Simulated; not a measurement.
**Li2S: stress against strain**

Li2S (antifluorite, Fm-3m, 15.479 Å³/atom at rest) under an equal strain ε in the (001) plane with the normal axis free, as in a coherent film. PBE in a plane-wave DFT program (PAW, default set), 420 eV, 10×10×10 Γ-centred mesh, Fermi-Dirac smearing 0.05 eV; ions are relaxed within the symmetry of each cell. Stress is positive for a compressed cell.

Here s stands for strain and y for stress xx.

| strain (%) | stress xx (GPa) |
|---|---|
| -1.50 | 1.48 |
| -1.00 | 0.97 |
| -0.50 | 0.48 |
| 0.00 | 0.00 |
| 0.50 | -0.46 |
| 1.00 | -0.92 |
| 1.50 | -1.36 |
| 3.00 | ? |

Fit y of the 7 rows that show it with a straight line. Means: s 0, y 0.027. About the means, the sum of products is -6.6200 and the sum of squares of s is 7.0000; the slope is their ratio. Least squares gives y = 0.027 - 0.9457·s. Residuals (row less fit): 0.034, -0.003, -0.020, -0.027, -0.014, -0.001, 0.032; standard error 0.027 (degrees of freedom: 5). The slope gives the biaxial elastic modulus of this plane = 95 ± 1.0 GPa.

Question: Predict the withheld y at s = 3.00 from the fit, and compare with the calculation.

Answer: y = 0.027 - 0.9457 × 3.0 = -2.810 GPa. The calculation gives -2.61 GPa, 0.200 GPa above the prediction (4.9 % of the range of y in the table). The row lies outside the fitted rows, so this is an extrapolation. From the scatter of the fitted rows alone, a prediction at this place has a standard error of 0.041 GPa, so the miss is 4.9 times that.

One order more, fitted to all 13 runs of the series, follows each within 0.01, so the miss is the next term of a smooth law. Rows are the converged runs of the series near zero and its far end; series whose fitted rows scatter by over a few per cent of the range, as at a crossing or softening among them, aren't shown in this form. Most that stay on the fit to the last digits aren't either.
